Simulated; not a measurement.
Consider GaP in the zinc blende structure (space group F-43m, No. 216; a = 5.438 Å).

It is then changed as follows: In replaces 75.0 % of the Ga, ordered in a cell of 8 atoms (starting symmetry P-43m) and fully relaxed.

The other end (x = 1) is InP in the zinc blende structure (space group F-43m, No. 216): 25.39 Å³/atom, gap 0.57 eV.

Levels (PAW): PBEsol (420 eV, no spin-orbit coupling); PBEsol+SOC (420 eV, spin-orbit coupling included).

The geometry is relaxed with PBEsol.

* **PBEsol pressure**: 0.00 GPa
* **PBEsol gap character**: direct at Γ
* **PBEsol valence-band top at Γ**: 0.00, 0.00, 0.00 eV
* **PBEsol band gap**: 0.77 eV

### Question
How does going to PBEsol+SOC change the pressure, gap character, valence-band top at Γ and band gap?

### Answer
The pressure goes from zero to -0.07 GPa; the gap character (in this cell's own zone, which can be folded) stays direct at Γ; the valence-band top at Γ (three highest Kramers pairs, from the VBM) goes from 0.00, 0.00, 0.00 eV to 0.00, 0.00, -0.10 eV; the band gap falls by 0.03 eV (0.77 eV → 0.74 eV). The threefold valence maximum splits by Δso ≈ 0.10 eV.

Single points use the geometry relaxed with PBEsol. The spin-orbit shifts are approximate. Each cell is one ordered arrangement of few atoms, which overstates ordering effects compared with a random alloy. No phonon test of stability was made. k-point labels follow each cell's own Brillouin zone.
